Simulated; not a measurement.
Functionals compared on H on the 1x1 (101) surface of tetragonal ZrO2 (a metastable polymorph) (cut with top plane O), one in a 2x1 cell, started at the site 'over Zr at depth 1.0 Å', in the program (plane waves, PAW). The structure was relaxed with PBE; the other rows are single points on it, each with its references at the same level. Cutoff 420 eV (500 eV for r2SCAN). The points keep PBE's geometry, in which H sits 2.2 Å from the nearest Zr and 2.4 Å from the nearest O, so no O–H bond has formed. The imposed symmetry limits where H can move, and the energies are for this position, not necessarily for the most stable one. HSE06 used the coarser mesh 2x3x1.

Set-up: 37 atoms, 7.6 Å thick at the start under the adsorbate (thin: gaps and levels are the slab's own); mesh 3x3x1; 0.01 eV smearing; dipole correction on; 16 atoms held, the rest relaxed; symmetry of the start imposed; spin-polarised, ending with about 1.0 μB a cell; orders that need a larger cell were not tried, no spin-orbit, no U, no dispersion correction. These notes are the PBE run's. r2SCAN: The program's check for a lower electronic state was not made. HSE06: The program's check for a lower electronic state was not made. Adsorption energies are against ½ H2(g). A negative adsorption energy means that the adsorbate is more stable on the surface than in its reference.

```json
[
 {"functional": "PBE", "adsorption energy (eV)": "2.14", "magnetic moment of the cell (μB)": "1.00"},
 {"functional": "RPBE", "adsorption energy (eV)": "2.25", "magnetic moment of the cell (μB)": "1.00"},
 {"functional": "r2SCAN", "adsorption energy (eV)": "2.11", "magnetic moment of the cell (μB)": "1.00"},
 {"functional": "HSE06", "adsorption energy (eV)": "2.23", "magnetic moment of the cell (μB)": "1.00"}
]
```

The program is a quantum-chemistry and plane-wave code.
